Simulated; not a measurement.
Cubic perovskite TlCdF3 was calculated with PBE (PAW).

Settings: plane-wave cutoff 520 eV, 8×8×8 k mesh, Fermi–Dirac smearing 0.01 eV, scalar-relativistic PAW data made under PBE.

Response to compression and expansion:

| V (Å³/atom) | P (GPa) | direct gap at Γ (eV) | smallest gap on the k mesh (eV) |
|---|---|---|---|
| 17.002 | 4.10 | 6.563 | 3.783 |
| 17.363 | 2.57 | 6.341 | 3.818 |
| 17.725 | 1.21 | 6.128 | 3.847 |
| 18.087 | 0.01 | 5.925 | 3.871 |
| 18.448 | -1.06 | 5.730 | 3.890 |
| 18.810 | -2.01 | 5.543 | 3.904 |
| 19.172 | -2.85 | 5.364 | 3.913 |

The fundamental gap (3.87 eV at the equilibrium volume, with added k points) lies elsewhere than Γ–Γ.

Note: the volume lies 6 % above that of the published cell.

Spin–orbit coupling is not included; with these elements it can move the gap by several tenths of an eV or more.
